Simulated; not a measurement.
# rock-salt NbC (0 0 1) on alpha cristobalite (0 0 1) (film strained to the substrate, started from cuts of the bulks and a machine-learned relaxation; slabs Si16O32 and C30Nb30, which can lie off the formulas)

A periodic stack without vacuum, rock-salt NbC (0 0 1) on alpha cristobalite (0 0 1) (film strained to the substrate, started from cuts of the bulks and a machine-learned relaxation; slabs Si16O32 and C30Nb30, which can lie off the formulas): substrate slab Si16O32, film C30Nb30, surface cells [[-1, 1], [-1, -1]] and [[-3, -1], [-1, -2]], film strained by +1.4 and +1.4 %, outermost planes O/O and CNb/CNb as cut, which need not be the usual terminations and can put a slab off its formula.

The start was prepared with a machine-learned potential, and the result is one local minimum, with the in-plane cell held and forces under 0.04 eV/Å; the film can end far from its bulk form.

Method: PBE (plane waves to 420 eV, PAW). Spin–orbit coupling is left out; the runs are not spin-polarised; PBE gaps are too small against experiment. Its k-point mesh 4×4×1, Fermi–Dirac width 0.05 eV.

interface area: 51.7 Å²
period: 27.71 Å
heights between the nearest atoms of the two slabs at the two interfaces: 1.75 and 1.72 Å
Nb–Si contacts across the interfaces within 1.22 times the sum of covalent radii: 9, mean 2.94 Å
Nb–O contacts across the interfaces within 1.22 times the sum of covalent radii: 6, mean 2.17 Å
C–Si contacts across the interfaces within 1.22 times the sum of covalent radii: 3, mean 1.92 Å

```xyz
108
Lattice="7.1884 -0.0003 0.0550 -0.0002 7.1882 0.0952 -2.1765 -3.2132 27.6529" Properties=species:S:1:pos:R:3 pbc="T T T"
Si     1.4788     0.4066     4.7763
Si     5.5118     3.6255     4.7787
Si     5.0179    -0.1714     1.3616
Si     2.4983     3.6508     1.4179
Si     3.4862     5.7581     3.5280
Si    -0.0128     1.9828     2.5054
Si     3.3666     2.0769     6.6123
Si    -0.1648     5.6145     6.5024
O      2.1403     1.6031     5.6497
O      6.7224     4.2872     5.6494
O      2.5160     6.3595     4.6757
O      6.1534     2.7610     3.5455
O      4.0553     7.1027     2.7728
O      0.8742     3.0825     1.5966
O      4.6245     4.8583     4.2219
O      1.0158     1.0518     3.3464
O      3.5016     2.3939     1.4280
O      5.4066     5.4300     1.3940
O      4.5940     2.6544     5.7055
O      0.1883     6.9380     5.6091
O      3.8793     0.7872     7.4615
O      1.0750     5.2504     7.4913
O      2.5827     4.8257     2.5340
O      6.3227     0.9221     1.5612
Si     1.3770     0.3532    11.8815
Si     5.2204     3.5176    12.0379
Si     5.1071     0.0377     8.2234
Si     1.7221     4.1069     8.4614
Si     3.5213     5.7304    10.5709
Si    -0.3691     2.0392     9.7745
Si     3.2485     1.6277    13.8014
Si     0.3352     5.0235    13.5726
O      1.8142     1.5066    12.9929
O      6.6214     3.9640    12.7227
O      2.7130    -0.2818    11.2313
O      5.5697     2.6490    10.6945
O      4.6271    -0.6946     9.5761
O      0.5249     3.2166     9.1033
O      4.2819     4.7714    11.6342
O      0.5434     1.1126    10.7277
O      2.7947     3.2132     7.6211
O     -1.5033     6.0327     7.3198
O      4.3959     2.6134    13.1519
O      0.4608    -0.8098    12.5330
O      3.8289     0.1030    13.8777
O      1.8384     4.3607    13.8640
O      2.5113     4.8401     9.6672
O     -0.9430     1.1416     8.5411
C      0.8293     1.2597    18.0563
C      5.1599     2.7017    18.1071
C     -0.5898    -1.6104    18.0505
C      3.7063    -0.1670    18.0682
C      2.2688     4.1298    18.0821
C      0.0787     3.4144    15.8959
C      4.4463     4.8928    15.8670
C      5.9389     0.5671    15.8978
C      3.0039     2.0411    15.6509
C      1.5685    -0.8523    15.8631
C      0.8014     1.2071    22.5581
C      5.1129     2.6435    22.5685
C     -0.6372    -1.6769    22.4768
C      3.6714    -0.2218    22.5308
C      2.2313     4.0785    22.6115
C      0.1018     3.3831    20.3631
C      4.4065     4.8302    20.4048
C     -1.3348     0.5136    20.3089
C      2.9700     1.9510    20.3285
C      1.5373    -0.9182    20.3117
C      0.6537     1.1408    27.2908
C      5.1143     2.5918    27.0049
C     -0.6933    -1.7714    26.9159
C      3.6523    -0.2608    27.0011
C      2.2205    -3.1002    27.2374
C      0.0554     3.3212    24.8401
C      4.3916    -2.4144    24.7302
C     -1.3773     0.4629    24.7356
C      2.9342     1.9060    24.8381
C      1.4990    -0.9914    24.7730
Nb     0.1309     3.4656    18.1266
Nb     4.3970     4.8543    18.1997
Nb     5.8214     0.5102    18.1522
Nb     2.9930     2.0271    18.1053
Nb     1.6130    -0.9462    18.0777
Nb     0.7988     1.2807    15.9910
Nb     5.1921     2.7555    16.0395
Nb    -0.5973    -1.5773    15.9267
Nb     3.7852    -0.2457    15.8213
Nb     2.2888     4.2226    15.7975
Nb     0.0730     3.3548    22.6101
Nb     4.3889    -2.3857    22.5412
Nb    -1.3572     0.4890    22.5375
Nb     2.9449     1.9300    22.5852
Nb     1.5190    -0.9485    22.5475
Nb     0.8161     1.2368    20.2743
Nb     5.1314     2.6659    20.3152
Nb    -0.6193    -1.6470    20.2572
Nb     3.6821    -0.1922    20.3096
Nb     2.2628     4.1032    20.3582
Nb    -0.0345     3.3165    26.8983
Nb     4.4156    -2.3750    26.8265
Nb    -1.4468     0.4020    26.8269
Nb     3.0222     1.7997    27.0610
Nb     1.4841    -1.0194    26.9838
Nb     0.8410     1.1481    24.8052
Nb     5.0401     2.5915    24.7946
Nb    -0.6194    -1.6727    24.6894
Nb     3.5996    -0.2682    24.7376
Nb     2.2233     4.0834    24.8313
```
